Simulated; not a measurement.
## Worked sum: energy change on adding O to slab B from O2 (gas)

Consider the energy change on adding O to slab B from O2 (gas). Reaction: cell B + 1/2 O2 (gas) → cell A. The sign is products less reactants.

A: a slab of HfN (rock salt, Fm-3m) cut along (100), 9 atoms, oblique cell of 3.22 × 4.55 Å (10.3 Å²), symmetry P4mm within 0.02 Å, 9.3 Å thick under 15 Å of vacuum, in-plane vectors held at the crystal's; planes from bottom to top: HfN × 3 | N | Hf | O, its two faces unlike (dipole correction applied); added, foreign or displaced atoms, above the top plane: O bound to 1 Hf at 1.75 Å; partly filled levels (a metallic host or states in the gap) with PBE; against B it holds O more, on a cell with two atoms a plane. Spin state of A with PBE: run without spin.

B: a slab of HfN (rock salt, Fm-3m) cut along (100), 8 atoms, oblique cell of 3.22 × 4.55 Å (10.3 Å²), symmetry P4/nmm within 0.02 Å, 6.9 Å thick under 16 Å of vacuum, in-plane vectors held at the crystal's; planes from bottom to top: HfN × 4; all atoms within 0.5 Å of the crystal's sites, in a cell too small to show a reconstruction; partly filled levels (a metallic host or states in the gap) with PBE; spin state with PBE: run without spin.

Method: PAW, neutral cells at 0 K with nuclei at rest, on structures from PBE. The program runs with its PAW set soft_1. Other levels take these structures. The lattices are those relaxed with PBE, so at other levels the solids can be strained, which adds to the spread. A D4 dispersion term was computed beside r2SCAN and is taken off here; RPBE was run without one. Space groups of crystals are read within 0.01 Å. Spin-orbit coupling is left out. Cell A has symmetry P4mm within 0.02 Å and got no random move, so less symmetric positions, which may lie lower, weren't tried.

Total energies of the cells in eV, at zero smearing width. They compare only within one column; the weights balance every element.

```
cell                     atoms  weight        r2SCAN          RPBE
-----------------------  -----  ------  ------------  ------------
A: HfN(100) slab with O      9      +1  -65055.56840  -65060.72489
B: HfN(100) slab             8      −1  -64487.16945  -64491.70845
O2 (gas)                     2    −1/2   -1131.97288   -1133.90065
```

r2SCAN: (-65055.56840) − (-64487.16945) − 1/2 × (-1131.97288) = -2.413 eV.

RPBE: (-65060.72489) − (-64491.70845) − 1/2 × (-1133.90065) = -2.066 eV.

What follows from the r2SCAN value: Per mole of the reaction as written, -2.413 eV × 96.485 = -232.8 kJ.
